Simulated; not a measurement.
The starting structures come from a database of crystals and need not be the phases stable at ambient conditions.

By PBEsol, the system below comes out a metal.

Number of open channels of spin up (imposed ferrimagnetic order) at the Fermi level over the two-dimensional zone of Mn$_{3}$Ge (Fm-3m, not sure to be the ambient phase, 4 atoms a cell, 12.0 Å³ an atom, -10 GPa at this level), current along the normal of (110), in fractions of the in-plane reciprocal vectors; no spin-orbit coupling.

These are PBEsol (plane waves, PAW) values and carry that method's errors.

```
|333369966699999666996333|
|333366669999999996666333|
|333366699999999999666333|
|330066999999999999966003|
|330030933999999933903003|
|300333333999999933333300|
|300336333999999933363300|
|300336339999999993363300|
|300336333999999933363300|
|300333333999999933333300|
|330030933999999933903003|
|330066999999999999966003|
|333366699999999999666333|
|333366669999999996666333|
|333369966699999666996333|
|333399333333333333399333|
```
Scale: ten equal steps from 1 (start of '0') to 4 (end of '9'), in the order '0123456789'; x runs from -0.500 to 0.458, y from -0.500 (bottom) to 0.438 (top).

### Question
The cell's area is 23.50 Å². Estimate the mean number of channels and the conductance per area of one spin.

### Answer
Mean 2.79 channels, 0 % of the zone closed; G/A = 3.874 × 10⁻⁵ S × 2.79 / 23.50 Å² = 0.46 × 10¹⁵ S/m².
